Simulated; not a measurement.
## ZnSe under load (space group Imm2): band-edge transport data

Input:

```
CELL_PARAMETERS angstrom
     -0.03425     2.78297     2.85639
      2.78297    -0.03425     2.85639
      2.74872     2.74872     0.00000
ATOMIC_POSITIONS crystal
  Zn 0.00220 0.00220 0.99780
  Se 0.74780 0.74780 0.75220
```

Computed with PBEsol with spin-orbit coupling, rigid bands (plane waves, PAW). Condition of this run: uniaxial stress along [110] of 2 GPa (compression positive) (the target of the relaxation). Geometry: cell and atoms relaxed with PBEsol, then loaded as said.

```json
{
 "band_gap": "1.07 eV",
 "electron conductivity mass (300 K, dilute)": "0.101 (x), 0.101 (y), 0.104 (z) mₑ",
 "hole conductivity mass (300 K, dilute)": "0.35 (x), 0.35 (y), 0.69 (z) mₑ",
 "effective density of states N_c (300 K)": "7.6e17 cm⁻³",
 "effective density of states N_v (300 K)": "8.8e18 cm⁻³",
 "density_of_states_mass_electrons": "0.097 mₑ",
 "density_of_states_mass_holes": "0.50 mₑ",
 "Seebeck coefficient, n-type 1e19 cm⁻³, 300 K": "-65 μV/K",
 "Seebeck coefficient, p-type 1e19 cm⁻³, 300 K": "240 μV/K",
 "best p-type power factor at 300 K for τ = 10 fs (best axis; densities from 1e16 to 1e21 cm⁻³ tried, whether or not they can be reached)": "7.0 μW/(cm·K²) at 3e20 cm⁻³"
}
```

Rigid bands; masses and Seebeck coefficients take one relaxation time τ for all states and one kind of carrier; polarons and phonon drag are left out. The masses along x, y and z (the cubic axes) come from the diagonal of the conductivity tensor alone. For holes x and y aren't principal axes: the load gives a large xy term, so holes conduct much better along [110] than along [1-10], which the equal x and y values don't show.
